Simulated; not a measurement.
The parent structure is PbTe in the rock salt structure (space group Fm-3m, No. 225; a = 6.442 Å). Axes: x, y, z lie along the cube axes.

Computed with Kohn–Sham DFT with the PBEsol functional, run with PAW and 420 eV plane waves, spin-orbit coupling left out.

Base values:

| Property | Value |
|---|---|
| Pressure | 0.01 GPa |
| Band gap | 0.65 eV |

Perturbation: the cell is stretched by 0.50 % along z with no lateral relaxation; the atoms relax in the strained cell.

### Question
What does the calculation give for the pressure, energy relative to the base and band gap after the change?

### Answer
The pressure (mean of the normal stresses, compression positive) decreases by 0.22 GPa to -0.21 GPa; the energy increases by 0.3 meV/atom; the band gap is still 0.65 eV.

With Pb and Te present, leaving out spin-orbit coupling can change the band edges. Stability against distortions was not tested.
